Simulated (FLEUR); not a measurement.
Input and output of a self-consistent single point for HfO2 (I4mm, 3 atoms in the cell) (FLEUR).

Computed with PBE, all-electron FLAPW (FLEUR), scalar-relativistic valence in FLEUR.

```
CELL_PARAMETERS angstrom
      0.00000     2.53238     2.53238
      2.53238     0.00000     2.53238
      2.53238     2.53238     0.00000
ATOMIC_POSITIONS crystal
  Hf 0.00987 0.00987 0.99013
  O  0.25000 0.25000 0.25000
  O  0.75000 0.75000 0.75000
```

Reference input (self-consistent single point, DFT, PBE, all-electron FLAPW (FLEUR), scalar-relativistic valence): Kmax = 4.4 1/bohr; GmaxXC = 17.6 1/bohr; xcFunctional = pbe; jspins = 1; l_soc = F; mode = hist; fermiSmearingEnergy = 0.00073499 Htr; mesh (inpgen div1-3) = 4 4 4; inpgen gamma flag = true; Gmax = 17.6 1/bohr; numbands = 0; maxIterBroyd = 25. This run's input differs from it in these lines:

```diff
@@ -15,3 +15,3 @@
 &comp jspins=1 /
-&kpt div1=4 div2=4 div3=4 gamma=t /
+&kpt div1=12 div2=12 div3=12 gamma=t /
 &end /
```

The program printed (abridged):

```
 Iteration:     1   Distance:      30.41928047 me/bohr^3
 Iteration:     2   Distance:      26.07373903 me/bohr^3
 Iteration:     3   Distance:      10.16429422 me/bohr^3
 Iteration:     4   Distance:       9.57294420 me/bohr^3
 Iteration:     5   Distance:       5.04210169 me/bohr^3
   [... 9 lines left out ...]
 Iteration:    15   Distance:       0.00007336 me/bohr^3
 Iteration:    16   Distance:       0.00003503 me/bohr^3
 Iteration:    17   Distance:       0.00002030 me/bohr^3
 Iteration:    18   Distance:       0.00000451 me/bohr^3
 Reset of history
 Run finished successfully
 Stop message:
   Structural relaxation: new displacements generated

[file out, last iteration]
             iter=     19
[...]
          total density-effective poten   -2.6338732557E+04
          total charge density-energy d   -3.2714035314E+02
 Updated energy parameters for spin:           1
[...]
 fermi energy and band-weighting factors:

[...]
FERMIE:
          first approx. to ef    (T=0)  :   0.388066 htr   (energy of the highest occ. eigenvalue)
          number of occ. states  (T=0)  :       3097
          first approx. to seigv (T=0)  :  -5.748360 htr
          sum of weights of occ. states :  19.000000
          sum of semicore charge        :   0.000000 e
FERHIS:  Fermi-Energy by histogram:
          bandgap                     :   0.139605 htr
   [... lines left out ...]
          charge neutrality (T=0)     :   0.000000    (zero if the highest occ. eigenvalue is "entirely" occupied)
 Direct bandgap for spin            1 :   0.13960500673160520       Htr
 ---->    free energy=                    -15248.5555448699 htr
   [... lines left out ...]
      extrapolation for T->0
 ---->    total electron energy=          -15248.5555448699 htr
 ***** TOTAL FORCES ON ATOMS *****
 TOTAL FORCE FOR ATOM TYPE=  1  X=  0.000   Y=  0.000   Z=  0.094
                       FX_TOT= 0.000000 FY_TOT= 0.000000 FZ_TOT=-0.005806
 TOTAL FORCE FOR ATOM TYPE=  2  X=  2.393   Y=  2.393   Z=  2.393
                       FX_TOT= 0.000000 FY_TOT= 0.000000 FZ_TOT= 0.002736
```

The run converged in 18 iterations. FLEUR gives forces in its relaxation mode, with a further iteration, so its stop message speaks of a relaxation. Against the reference run the free energy drops by a few meV/atom, the largest force moves little (0.297 to 0.299 eV/Å) and the gap on the mesh hardly changes (3.800 to 3.799 eV).

The starting cell has typed, rounded lattice constants, without a prior relaxation at this level. Its lattice was rescaled by up to half a per cent. The crystal is cubic fluorite HfO2 with the Hf atom moved a little off its site on purpose, which lowers the symmetry to I4mm. Spin-orbit coupling is off. Values depend on the basis (sphere radii, cutoffs, local orbitals), which need not be converged.

Cost on one core of a shared machine: roughly 7 min.
